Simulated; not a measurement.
```cif
data_F4K4
_chemical_formula_sum 'K4 F4'
_space_group_name_H-M_alt 'Fm-3m'
_space_group_IT_number 225
_space_group_name_Hall '-F 4 2 3'
_cell_length_a 5.30883
_cell_length_b 5.30883
_cell_length_c 5.30883
_cell_angle_alpha 90.000
_cell_angle_beta 90.000
_cell_angle_gamma 90.000
loop_
_atom_site_label
_atom_site_type_symbol
_atom_site_symmetry_multiplicity
_atom_site_Wyckoff_symbol
_atom_site_fract_x
_atom_site_fract_y
_atom_site_fract_z
_atom_site_occupancy
K1 K 4 a 0.00000 0.00000 0.00000 1
F1 F 4 b 0.50000 0.50000 0.50000 1
```
(The calculation used a cell of 2 atoms; values per cell refer to that cell.)

Q: By how much do the lattice constants and the volume change from 300 K to 475 K (quasi-harmonic approximation, DFT at the PBEsol level), and how far does the bulk modulus soften?

A: a by 0.93 %, the volume by 2.82 %; B_T goes from 25.9 to 20.8 GPa. No phase change or melting is allowed for: the numbers belong to this structure as given.

The PAW data sets were generated under PBE and serve the other functionals too.
